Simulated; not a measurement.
**fcc Al (1 1 1) on LiTaO3 (0 0 1) (film strained to the substrate, started from cuts of the bulks and a machine-learned relaxation; slabs Li6Ta6O18 and Al12, which can lie off the formulas)**

A periodic stack without vacuum, fcc Al (1 1 1) on LiTaO3 (0 0 1) (film strained to the substrate, started from cuts of the bulks and a machine-learned relaxation; slabs Li6Ta6O18 and Al12, which can lie off the formulas): substrate slab Li6Ta6O18, film Al12, surface cells [[0, -1], [1, 0]] and [[1, -2], [2, -1]], film strained by +4.9 and +4.9 %, outermost planes O/Li and Al/Al as cut, which need not be the usual terminations and can put a slab off its formula.

The start was prepared with a machine-learned potential, and the result is one local minimum, with the in-plane cell held and forces under 0.04 eV/Å; the film can end far from its bulk form.

Method: PBE (plane waves to 420 eV, PAW). No spin–orbit coupling; the runs are not spin-polarised; PBE gaps are too small against experiment. Its k-point mesh 6×6×1, Fermi–Dirac width 0.05 eV.

interface area: 23.3 Å²
period: 23.82 Å
heights between the nearest atoms of the two slabs at the two interfaces: 2.00 and 0.79 Å
Al–O contacts across the interfaces within 1.22 times the sum of covalent radii: 6, mean 1.86 Å
Al–Ta contacts across the interfaces within 1.22 times the sum of covalent radii: 5, mean 2.96 Å
Al–Li contacts across the interfaces within 1.22 times the sum of covalent radii: 3, mean 2.73 Å

```yaml
crystal:
  lattice:
    - [5.19043, 0.00081, -0.09986]
    - [2.59612, 4.49550, 0.03341]
    - [-1.53092, 0.05605, 23.86365]
  atoms:
    - { symbol: Li, position: [0.84642, 0.69521, 0.57962] }
    - { symbol: Li, position: [0.97254, 0.07399, 0.11184] }
    - { symbol: Ta, position: [0.16935, 0.03095, 0.56191] }
    - { symbol: Ta, position: [0.28825, 0.41792, 0.08249] }
    - { symbol: O, position: [0.13851, 0.18469, 0.02679] }
    - { symbol: O, position: [0.50838, 0.51930, 0.02774] }
    - { symbol: O, position: [0.94496, 0.75462, 0.03216] }
    - { symbol: O, position: [0.59528, 0.07330, 0.12535] }
    - { symbol: O, position: [0.98344, 0.44777, 0.13157] }
    - { symbol: O, position: [0.34029, 0.69180, 0.13412] }
    - { symbol: Li, position: [0.33983, 0.41427, 0.21113] }
    - { symbol: Li, position: [0.72157, 0.72684, 0.30361] }
    - { symbol: Ta, position: [0.66349, 0.73759, 0.17715] }
    - { symbol: Ta, position: [0.04190, 0.06443, 0.27345] }
    - { symbol: O, position: [0.96469, 0.78551, 0.22799] }
    - { symbol: O, position: [0.35922, 0.02481, 0.22843] }
    - { symbol: O, position: [0.72828, 0.41106, 0.22945] }
    - { symbol: O, position: [0.34962, 0.72946, 0.32654] }
    - { symbol: O, position: [0.73933, 0.09889, 0.32744] }
    - { symbol: O, position: [0.10609, 0.34306, 0.32747] }
    - { symbol: Li, position: [0.09629, 0.05044, 0.39888] }
    - { symbol: Li, position: [0.47426, 0.37204, 0.49915] }
    - { symbol: Ta, position: [0.41786, 0.38576, 0.37016] }
    - { symbol: Ta, position: [0.79378, 0.70921, 0.46598] }
    - { symbol: O, position: [0.72842, 0.41892, 0.42544] }
    - { symbol: O, position: [0.11833, 0.66741, 0.42570] }
    - { symbol: O, position: [0.47933, 0.05564, 0.42558] }
    - { symbol: O, position: [0.10231, 0.38778, 0.52527] }
    - { symbol: O, position: [0.50361, 0.73438, 0.52520] }
    - { symbol: O, position: [0.85074, 0.98787, 0.52485] }
    - { symbol: Al, position: [0.87448, 0.33195, 0.66460] }
    - { symbol: Al, position: [0.23561, 0.69792, 0.66365] }
    - { symbol: Al, position: [0.53007, 0.03395, 0.66425] }
    - { symbol: Al, position: [0.60288, 0.67970, 0.76483] }
    - { symbol: Al, position: [0.93499, 0.99059, 0.75923] }
    - { symbol: Al, position: [0.24590, 0.35913, 0.75228] }
    - { symbol: Al, position: [0.08672, 0.78352, 0.88289] }
    - { symbol: Al, position: [0.57919, 0.28257, 0.84833] }
    - { symbol: Al, position: [0.08866, 0.26948, 0.84954] }
    - { symbol: Al, position: [0.80848, 0.52668, 0.99382] }
    - { symbol: Al, position: [0.17262, 0.85192, 0.99043] }
    - { symbol: Al, position: [0.60062, 0.76094, 0.89326] }
```
